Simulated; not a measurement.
For fluorite PbF2 (high-temperature phase), PBEsol+SOC (PAW) gives:

```
Property                          Result
------------------------------  --------
equilibrium lattice constant a   5.896 Å
bulk modulus                    76.5 GPa
band gap at the measured cell    3.94 eV
```

### Question
What does r²SCAN+SOC (plane waves, PAW) give for the same quantities?

### Answer

- lattice constant a: 5.918 Å (grows by 0.4 %)
- bulk modulus: 77.4 GPa (goes up by 1.2 %)
- band gap at the measured cell: 4.52 eV (increases by 0.58 eV)

For comparison: lattice constant a 5.94 Å (measured, temperature not stated, not corrected to a static lattice; as tabulated in Cadelano and Cappellini (2011), arXiv:1107.5962); bulk modulus 64 GPa (measured, temperature not stated, no zero-point or thermal correction; as tabulated in Cadelano and Cappellini (2011), arXiv:1107.5962).

Changes are worked out from the printed values.

Unless a cell is named, each level is at its own relaxed cell (PBEsol+SOC 17.08, r²SCAN+SOC 17.27 Å³/atom).

Levels without +SOC leave out spin–orbit coupling, which shifts energies and cells of such heavy elements.

Density-functional gaps are differences of (generalised) Kohn–Sham levels.

The program's density-functional and Hartree–Fock values are scalar-relativistic unless marked +SOC, with PAW data made under PBE.
